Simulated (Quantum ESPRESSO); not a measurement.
Output of a Quantum ESPRESSO run (abridged):

```
     Message from routine setup:
     using ibrav=0 with symmetry is DISCOURAGED, use correct ibrav instead
     G-vector sticks info
     --------------------
     sticks:   dense  smooth     PW     G-vecs:    dense   smooth      PW
     Sum         863     695    203                25795    18575    3009

     bravais-lattice index     =            0
     lattice parameter (alat)  =       6.2333  a.u.
     unit-cell volume          =     541.7830 (a.u.)^3
     number of atoms/cell      =            8
     number of atomic types    =            3
     number of electrons       =        52.00
     number of Kohn-Sham states=           31
     kinetic-energy cutoff     =      40.0000  Ry
     charge density cutoff     =     200.0000  Ry
     scf convergence threshold =      1.0E-11
     mixing beta               =       0.3000
     number of iterations used =            8  plain     mixing
     Exchange-correlation= SLA  PZ   NOGX NOGC
                           (   1   1   0   0   0   0   0)

     crystal axes: (cart. coord. in units of alat)
               a(1) = (   1.000000   0.000000   0.000000 )
               a(2) = (   0.000000   1.391699   0.000000 )
               a(3) = (   0.000000   0.000000   1.607437 )

     reciprocal axes: (cart. coord. in units 2 pi/alat)
               b(1) = (  1.000000  0.000000  0.000000 )
               b(2) = (  0.000000  0.718546  0.000000 )
               b(3) = (  0.000000  0.000000  0.622108 )

     ./in_lda_v1.4.uspp.F.UPF
     Pseudo is Ultrasoft + core correction, Zval = 13.0
     Using radial grid of  889 points,  6 beta functions with:
     Q(r) pseudized with  6 coefficients,  rinner =    1.400   1.400   1.400
                                                       1.400   1.400

     ./h_lda_v1.4.uspp.F.UPF
     Pseudo is Ultrasoft, Zval =  1.0
     Using radial grid of  615 points,  2 beta functions with:
     Q(r) pseudized with  8 coefficients,  rinner =    0.700

     ./o_lda_v1.2.uspp.F.UPF
     Pseudo is Ultrasoft + core correction, Zval =  6.0
     Using radial grid of  737 points,  5 beta functions with:
     Q(r) pseudized with  8 coefficients,  rinner =    0.900   0.900   0.900
                                                       0.900   0.900

     atomic species   valence    mass     pseudopotential
     In               13.00   114.81800     In( 1.00)
     H                 1.00     1.00800     H ( 1.00)
     O                 6.00    15.99900     O ( 1.00)

      4 Sym. Ops. (no inversion) found ( 2 have fractional translation)

   Cartesian axes

     site n.     atom                  positions (alat units)
         1        In     tau(   1) = (   0.0000000   1.0130736   0.0005626  )
         2        In     tau(   2) = (   0.5000000   0.3786257   0.8042810  )
         3        H      tau(   3) = (   0.0000000   1.1148903   0.7701390  )
         4        H      tau(   4) = (   0.5000000   0.2768090   1.5738574  )
         5        O      tau(   5) = (   0.0000000   0.7276082   1.0263644  )
         6        O      tau(   6) = (   0.5000000   0.6640911   0.2226461  )
         7        O      tau(   7) = (   0.0000000   1.3660642   0.5851552  )
         8        O      tau(   8) = (   0.5000000   0.0256351   1.3888735  )

     number of k points=    36  Fermi-Dirac smearing, width (Ry)=  0.0007
                       cart. coord. in units 2pi/alat
        k(    1) = (   0.0000000   0.0000000   0.0000000), wk =   0.0142857
        k(    2) = (   0.0000000   0.0000000   0.1555271), wk =   0.0285714
        k(    3) = (   0.0000000   0.0000000  -0.3110542), wk =   0.0142857
   [... 33 lines left out ...]

     Dense  grid:    25795 G-vectors     FFT dimensions: (  30,  40,  48)

     Smooth grid:    18575 G-vectors     FFT dimensions: (  30,  36,  48)

     Initial potential from superposition of free atoms

     starting charge      49.0000, renormalised to      52.0000

     Self-consistent Calculation

     iteration #  1     ecut=    40.00 Ry     beta= 0.30
     Davidson diagonalization with overlap
     ethr =  1.00E-02,  avg # of iterations =  3.2

     total energy              =    -397.80299903 Ry
     estimated scf accuracy    <       1.91884165 Ry

     iteration #  2     ecut=    40.00 Ry     beta= 0.30
     Davidson diagonalization with overlap
     ethr =  3.69E-03,  avg # of iterations =  2.0

     total energy              =    -397.93338062 Ry
     estimated scf accuracy    <       0.21906036 Ry

     iteration #  3     ecut=    40.00 Ry     beta= 0.30
     Davidson diagonalization with overlap
     ethr =  4.21E-04,  avg # of iterations =  2.0

     total energy              =    -397.94880445 Ry
     estimated scf accuracy    <       0.02978371 Ry

   [... 9 blocks of this kind left out ...]

     iteration # 13     ecut=    40.00 Ry     beta= 0.30
     Davidson diagonalization with overlap
     ethr =  1.00E-13,  avg # of iterations =  2.0

     total energy              =    -397.94989722 Ry
     estimated scf accuracy    <          2.4E-11 Ry

     iteration # 14     ecut=    40.00 Ry     beta= 0.30
     Davidson diagonalization with overlap
     ethr =  1.00E-13,  avg # of iterations =  2.0

     End of self-consistent calculation

          k = 0.0000 0.0000 0.0000 (  2305 PWs)   bands (ev):

   -11.3426 -10.7007  -8.9627  -8.9353  -5.3711  -5.1324  -5.0751  -5.0657
    -5.0649  -4.8622  -4.7777  -4.7716  -4.7249  -4.0336   0.8128   1.8673
     2.3594   3.3646   4.4324   4.6702   5.7297   6.2440   6.5399   6.8413
     6.8538   6.9209   8.7974  13.5473  13.8190  14.9169  17.8244

          k = 0.0000 0.0000 0.1555 (  2320 PWs)   bands (ev):

   -11.2265 -10.7582  -9.0418  -9.0042  -5.2389  -5.1138  -5.0667  -5.0590
    -5.0057  -4.8477  -4.7774  -4.7746  -4.7410  -4.1894   0.8816   1.5750
     2.5828   3.8839   4.4001   4.6122   5.5305   6.0088   6.2747   6.4717
     6.8389   6.8439   9.8503  13.0234  14.5192  15.2896  17.4607

   [... 34 blocks of this kind left out ...]

     the Fermi energy is     7.8295 ev

!    total energy              =    -397.94989722 Ry
     estimated scf accuracy    <          1.4E-12 Ry
     smearing contrib. (-TS)   =       0.00000000 Ry
     internal energy E=F+TS    =    -397.94989722 Ry

     The total energy is F=E-TS. E is the sum of the following terms:
     one-electron contribution =    -106.64275692 Ry
     hartree contribution      =      93.80733681 Ry
     xc contribution           =    -104.90117979 Ry
     ewald contribution        =    -280.21329732 Ry

     convergence has been achieved in  14 iterations

     Forces acting on atoms (cartesian axes, Ry/au):

     atom    1 type  1   force =     0.00000000   -0.00079075   -0.00036740
     atom    2 type  1   force =     0.00000000    0.00079075   -0.00036740
     atom    3 type  2   force =     0.00000000   -0.02681856    0.02063891
     atom    4 type  2   force =     0.00000000    0.02681856    0.02063891
     atom    5 type  3   force =    -0.00000000   -0.00147618   -0.00211753
     atom    6 type  3   force =     0.00000000    0.00147618   -0.00211753
     atom    7 type  3   force =     0.00000000    0.02943408   -0.01815399
     atom    8 type  3   force =     0.00000000   -0.02943408   -0.01815399

     Total force =     0.068535     Total SCF correction =     0.000006

          total   stress  (Ry/bohr**3)                   (kbar)     P=      -54.00
  -0.00045914   0.00000000   0.00000000          -67.54        0.00        0.00
   0.00000000  -0.00029374   0.00000000            0.00      -43.21        0.00
   0.00000000   0.00000000  -0.00034839            0.00        0.00      -51.25

   JOB DONE.
```

**Question.** What input produced this log?

**Answer.** Other spellings and defaults could give the same log, and not every line can be read from it. The input that was run (DFT, LDA (PZ), plane waves, GBRV 1.5 ultrasoft (LDA) pseudopotentials):

```fortran
&CONTROL
    calculation = 'scf'
    prefix = 'InHO2'
    outdir = './tmp/'
    pseudo_dir = './'
    tprnfor = .true.
    tstress = .true.
/
&SYSTEM
    ibrav = 0
    nat = 8
    ntyp = 3
    ecutwfc = 40
    ecutrho = 200
    occupations = 'smearing'
    smearing = 'fd'
    degauss = 0.000734986
/
&ELECTRONS
    conv_thr = 1.0e-11
    mixing_beta = 0.3
/
ATOMIC_SPECIES
In   114.8180  in_lda_v1.4.uspp.F.UPF
H      1.0080  h_lda_v1.4.uspp.F.UPF
O     15.9990  o_lda_v1.2.uspp.F.UPF
ATOMIC_POSITIONS {crystal}
In    0.0000000000    0.7279400000    0.0003500000
In    0.5000000000    0.2720600000    0.5003500000
H     0.0000000000    0.8011000000    0.4791100000
H     0.5000000000    0.1989000000    0.9791100000
O     0.0000000000    0.5228200000    0.6385100000
O     0.5000000000    0.4771800000    0.1385100000
O     0.0000000000    0.9815800000    0.3640300000
O     0.5000000000    0.0184200000    0.8640300000
K_POINTS {automatic}
7 5 4  0 0 0
CELL_PARAMETERS {angstrom}
   3.2985000000     0.0000000000     0.0000000000
   0.0000000000     4.5905200000     0.0000000000
   0.0000000000     0.0000000000     5.3021300000
```

The starting cell comes from a database of computed structures (which also holds hypothetical and non-ambient phases and stackings), without a prior relaxation at this level. With a pressure of about -5 GPa the cell is away from its equilibrium volume at this level.
